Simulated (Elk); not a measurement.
Several settings converged on Li (Im-3m, 1 atom in the cell)

```xyz
1
Lattice="-1.7502 1.7502 1.7502 1.7502 -1.7502 1.7502 1.7502 1.7502 -1.7502" Properties=species:S:1:pos:R:3 pbc="T T T"
Li     0.0000     0.0000     0.0000
```

Base method: Elk with PBEsol, all-electron FP-LAPW, Elk's shipped species files, APW+lo basis with extra local orbitals.

Base settings: xctype = 22; rgkmax = 8; stype = 3; swidth = 0.00367493 Ha; ngridk = 9 9 9; gmaxvr = 16 1/bohr; nxlo = 2; lorbcnd = true; lmaxi = 3.

**The width of Fermi-Dirac smearing**

In this ladder: ngridk = 15 15 15.

Narrow widths need finer meshes than wide ones, so the last steps can hold mesh noise.

Only quantities that move along the ladder and can be compared are tabulated; forces are left out, as they are zero by symmetry with one atom in the cell.

| swidth | free energy less the last step's (meV/atom) | energy extrapolated to zero width less the last step's (meV/atom) |
|---|---|---|
| 0.0367493 Ha | -653.17 | -73.95 |
| 0.0183747 Ha | -185.76 | -13.83 |
| 0.0110248 Ha | -69.82 | -3.19 |
| 0.00734986 Ha | -30.91 | -1.18 |
| 0.00367493 Ha | -6.50 | -0.29 |
| 0.00183747 Ha | 0.00 | 0.00 |

Widest swidth that holds the free energy within 5 meV/atom: not settled: the last two steps still differ by 6.5 meV/atom, over half the tolerance, so the ladder does not show it.

Widest swidth that holds the energy extrapolated to zero width within 2 meV/atom of the last step, with all finer ones: 0.00734986 Ha; the step before is off by 3.2 meV/atom.

The extrapolation to zero width removes most of the smearing's effect on the energy.

**The width of Gaussian smearing**

In this ladder: stype = 0; ngridk = 15 15 15.

Narrow widths need finer meshes than wide ones, so the last steps can hold mesh noise.

Only quantities that move along the ladder and can be compared are tabulated; forces are left out, as they are zero by symmetry with one atom in the cell.

| swidth | total energy (no entropy term) less the last step's (meV/atom) |
|---|---|
| 0.0367493 Ha | 107.70 |
| 0.0183747 Ha | 29.17 |
| 0.0110248 Ha | 10.40 |
| 0.00734986 Ha | 4.62 |
| 0.00367493 Ha | 0.87 |
| 0.00183747 Ha | 0.00 |

Widest swidth that holds the total energy (no entropy term) within 2 meV/atom of the last step, with all finer ones: 0.00367493 Ha; the step before is off by 4.6 meV/atom.

**The width of Methfessel-Paxton smearing**

In this ladder: stype = 1; ngridk = 15 15 15.

Narrow widths need finer meshes than wide ones, so the last steps can hold mesh noise.

Only quantities that move along the ladder and can be compared are tabulated; forces are left out, as they are zero by symmetry with one atom in the cell.

```tsv
swidth	total energy (no entropy term) less the last step's (meV/atom)
0.0367493 Ha	12.52
0.0183747 Ha	0.79
0.0110248 Ha	0.03
0.00734986 Ha	0.17
0.00367493 Ha	-0.20
0.00183747 Ha	0.00
```

Widest swidth that holds the total energy (no entropy term) within 2 meV/atom of the last step, with all finer ones: 0.0183747 Ha; the step before is off by 13 meV/atom.

On the base run: the starting cell has typed, rounded lattice constants, without a prior relaxation at this level. Its lattice was rescaled by up to half a per cent. Values depend on the basis (sphere radii, cutoffs, local orbitals), which need not be converged.

Left out of this page: 6 runs of the series outside the window shown, repeating another row's setting, or not comparable.
